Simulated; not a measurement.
Terminations of the (0001) surface of wurtzite ZnO (Zn plane on top), measured from the surface '2x2 with 2 H on 4 top atoms'. Atoms come from or go to: Al: fcc Al, F: ½ F2(g), H: ½ H2(g), O: ½ O2(g), Si: silicon, Zn: hcp Zn. ΔE is the energy of forming the row's surface from that one (negative: more stable at these reservoirs); the vacuum level's shift is aligned on the shared bottom. No zero-point or thermal terms. These are constructed structures in small cells; real faces may alloy, dewet or reconstruct in larger ones, and not all known structures of the face are among them. Slabs of about 14 Å, Fermi-Dirac smearing of 0.025 eV. Bottom of the slabs: H caps. Relaxed from the named starts with such symmetry as they have, on meshes of like density; energies extrapolated to zero smearing; spin only where a row says so; no spin-orbit coupling, no U. Brackets mark spin-polarised runs, whose order is one that fits the cell. Where a second, spin-polarised start was run, the lower counts. A dash marks a value that is undefined for that row (no clear gap, or no work function of a gapped slab) or was not read reliably on its mesh.

Level of theory: PBE (plane waves to 420 eV, PAW).

| surface | atoms added per 1x1 | ΔE per 1x1 (eV) | slab gap (eV) | shift of the vacuum level (eV) | work function (eV) |
|---|---|---|---|---|---|
| 2x2 O adatom at H3 | -0.5 H, +0.25 O | -0.55 | 0.41 | -1.02 | – |
| F on every top atom | +1 F, -0.5 H | -1.78 | – | 3.44 | 10.93 |
| 2x2 Zn adatom at H3 | -0.5 H, +0.25 Zn | 0.29 | – | -2.48 | – |
| Zn trimer, 2x2 | -0.5 H, +0.75 Zn | 0.35 | – | -2.25 | – |
| 2x2 Si adatom at T4 | -0.5 H, +0.25 Si | 0.35 | – | -1.34 | – |
| 2x2 Al adatom at H3 [spin start, no net moment] | +0.25 Al, -0.5 H | ? | – | -2.28 | 3.79 |
| 2x2 Zn vacancy | -0.5 H, -0.25 Zn | 0.15 | ? | -2.18 | – |
| 2x2 with 3 H on 4 top atoms (like top atoms buckled by 0.4 Å) [spin, 1.0 μB a cell] | +0.25 H | 0.42 | 0.40 | -0.48 | – |
| 2x2 Zn adatom at T1 | -0.5 H, +0.25 Zn | 0.31 | – | -2.76 | 3.26 |
| 2x2 with 2 H on 4 top atoms | none | 0.00 | 0.54 | 0.00 | – |
| OH on every top atom | +0.5 H, +1 O | -1.82 | – | 0.09 | 7.56 |
| 2x2 cell from a buckled start | -0.5 H | 0.11 | – | -2.39 | – |

**Question.** Fill in the missing entries.

**Answer.** 
- 2x2 Al adatom at H3 [spin start, no net moment], ΔE per 1x1 (eV): 0.51
- 2x2 Zn vacancy, slab gap (eV): 0.55
